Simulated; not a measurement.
We consider CsCl-type SrTe (model structure), described by r²SCAN+rVV10 (PAW).

Settings: plane-wave cutoff 500 eV, 10×10×10 k mesh, Fermi–Dirac smearing 0.05 eV, scalar-relativistic PAW data made under PBE.

Cell (relaxed at this level):

Space group Pm-3m (No. 221); a = b = c = 4.0529 Å, α = β = γ = 90.00°

```
atom  site  symmetry       x       y       z
----  ----  --------  ------  ------  ------
Sr      1a      m-3m  0.0000  0.0000  0.0000
Te      1b      m-3m  0.5000  0.5000  0.5000
```

### Question
Predict the band gap.

### Answer

- band gap = 0.84 eV (on the SCF k mesh)

Note: the relaxation could raise the start's symmetry but not lower it, so the cell can be a saddle point.

Spin–orbit coupling is not included; with these elements it can move the gap by several tenths of an eV or more.

It cost roughly 40 core-seconds of CPU time.

A model structure was made by putting elements into a prototype or built by hand; it is no filed structure, need not be a known phase, and can be a saddle point held by its symmetry.
